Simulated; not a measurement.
Consider the following.

End structure of the (211) surface of 3C silicon carbide in its 1x1 cell (cut with top plane C + Si, bottom plane C + Si), relaxed from an ideal cut (the real face may reconstruct), with unlike faces, outermost plane spacing 0.89 Å in the ideal cut, from a spin-polarised start:

```yaml
crystal:
  lattice:
    - [3.09713, 0.00000, 0.00000]
    - [0.00000, 7.58638, 0.00000]
    - [0.00000, 0.00000, 27.00000]
  atoms:
    - { symbol: C, position: [0.50000, 0.56969, 0.30804] }
    - { symbol: Si, position: [0.50000, 0.33088, 0.29990] }
    - { symbol: C, position: [0.00000, 0.90865, 0.34043] }
    - { symbol: Si, position: [0.00000, 0.66679, 0.33208] }
    - { symbol: C, position: [0.50000, 0.24898, 0.36806] }
    - { symbol: Si, position: [0.50000, 0.00146, 0.36641] }
    - { symbol: C, position: [0.00000, 0.58387, 0.40118] }
    - { symbol: Si, position: [0.00000, 0.33532, 0.39996] }
    - { symbol: C, position: [0.50000, 0.91760, 0.43445] }
    - { symbol: Si, position: [0.50000, 0.66802, 0.43319] }
    - { symbol: C, position: [0.00000, 0.25118, 0.46733] }
    - { symbol: Si, position: [0.00000, 0.00132, 0.46640] }
    - { symbol: C, position: [0.50000, 0.58482, 0.49997] }
    - { symbol: Si, position: [0.50000, 0.33583, 0.49966] }
    - { symbol: C, position: [0.00000, 0.91778, 0.53327] }
    - { symbol: Si, position: [0.00000, 0.66718, 0.53278] }
    - { symbol: C, position: [0.50000, 0.25041, 0.56735] }
    - { symbol: Si, position: [0.50000, 0.00078, 0.56547] }
    - { symbol: C, position: [0.00000, 0.58571, 0.59909] }
    - { symbol: Si, position: [0.00000, 0.33787, 0.59900] }
    - { symbol: C, position: [0.50000, 0.91372, 0.63228] }
    - { symbol: Si, position: [0.50000, 0.66285, 0.63441] }
    - { symbol: C, position: [0.00000, 0.23926, 0.67008] }
    - { symbol: Si, position: [0.00000, 0.99491, 0.66192] }
    - { symbol: C, position: [0.50000, 0.58478, 0.69808] }
    - { symbol: Si, position: [0.50000, 0.35701, 0.68919] }
```

Model: 26-atom slab, C13Si13, 10.7 Å thick at the start, 8x4x1 mesh, Fermi-Dirac 0.025 eV, dipole correction, all atoms relaxed; symmetry of the start imposed; spin-polarised from one start with parallel moments (other orders not tried), ending with about 2.4 μB a cell, a value that depends on the mesh; orders that need a larger cell were not tried, no spin-orbit, no U. The slab shows no gap over 0.04 eV on its mesh.

Q: Predict the work function of the top face from PBE.

A: 4.61 eV

Q: What is the computed surface energy (mean of two unlike faces) (PBE)?

A: 3.91 J/m²
